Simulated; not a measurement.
```yaml
crystal:
  lattice:
    - [3.00776, 0.00000, 0.00000]
    - [0.00000, 3.00776, 0.00000]
    - [0.00000, 0.00000, 35.23913]
  atoms:
    - { symbol: Zn, position: [0.00000, 0.00000, 0.99748] }
    - { symbol: O, position: [0.50000, 0.50000, 0.99893] }
    - { symbol: Zn, position: [0.50000, 0.50000, 0.06140] }
    - { symbol: O, position: [0.00000, 0.00000, 0.06103] }
    - { symbol: Zn, position: [0.00000, 0.00000, 0.12411] }
    - { symbol: O, position: [0.50000, 0.50000, 0.12417] }
    - { symbol: Zn, position: [0.50000, 0.50000, 0.18709] }
    - { symbol: O, position: [0.00000, 0.00000, 0.18709] }
    - { symbol: Zn, position: [0.00000, 0.00000, 0.25007] }
    - { symbol: O, position: [0.50000, 0.50000, 0.25002] }
    - { symbol: Zn, position: [0.50000, 0.50000, 0.31278] }
    - { symbol: O, position: [0.00000, 0.00000, 0.31316] }
    - { symbol: Zn, position: [0.00000, 0.00000, 0.37671] }
    - { symbol: O, position: [0.50000, 0.50000, 0.37525] }
    - { symbol: Ti, position: [0.50000, 0.50000, 0.43925] }
    - { symbol: C, position: [0.00000, 0.00000, 0.43884] }
    - { symbol: Ti, position: [0.00000, 0.00000, 0.50129] }
    - { symbol: C, position: [0.50000, 0.50000, 0.50067] }
    - { symbol: Ti, position: [0.50000, 0.50000, 0.56322] }
    - { symbol: C, position: [0.00000, 0.00000, 0.56295] }
    - { symbol: Ti, position: [0.00000, 0.00000, 0.62517] }
    - { symbol: C, position: [0.50000, 0.50000, 0.62504] }
    - { symbol: Ti, position: [0.50000, 0.50000, 0.68709] }
    - { symbol: C, position: [0.00000, 0.00000, 0.68709] }
    - { symbol: Ti, position: [0.00000, 0.00000, 0.74901] }
    - { symbol: C, position: [0.50000, 0.50000, 0.74915] }
    - { symbol: Ti, position: [0.50000, 0.50000, 0.81096] }
    - { symbol: C, position: [0.00000, 0.00000, 0.81124] }
    - { symbol: Ti, position: [0.00000, 0.00000, 0.87289] }
    - { symbol: C, position: [0.50000, 0.50000, 0.87352] }
    - { symbol: Ti, position: [0.50000, 0.50000, 0.93494] }
    - { symbol: C, position: [0.00000, 0.00000, 0.93535] }
```

These are PBE (plane waves to 420 eV, PAW) values and carry that method's errors. Spin–orbit coupling is left out; the runs are not spin-polarised. Its k-point mesh 12×12×1, Fermi–Dirac width 0.05 eV.

Problem. This cell holds two materials in layers. Name them, and give its band alignment.

Solution. A (001) superlattice of 7 layers of ZnO and 9 of TiC (both in the rock salt type), in-plane lattice that of MgO; the cell holds Zn7O7Ti9C9 (ZnO held in this type, which need not be the stable form). TiC is a metal, and barriers are from its Fermi level to the edges of the other layer.
* **strain of bulk ZnO held on this lattice, in plane and along the normal**: -1.76 %, then +2.43 %
* **strain of bulk TiC held on this lattice, in plane and along the normal**: -1.83 %, then +0.88 %
* **hole barrier (PBE)**: 0.83 eV. This is more than the PBE gap of bulk ZnO held on this lattice (0.70 eV), so the Fermi level lies above ZnO's conduction band edge and electrons meet no barrier. PBE makes ZnO's gap much too small, so this contact without an electron barrier may be due to the functional.
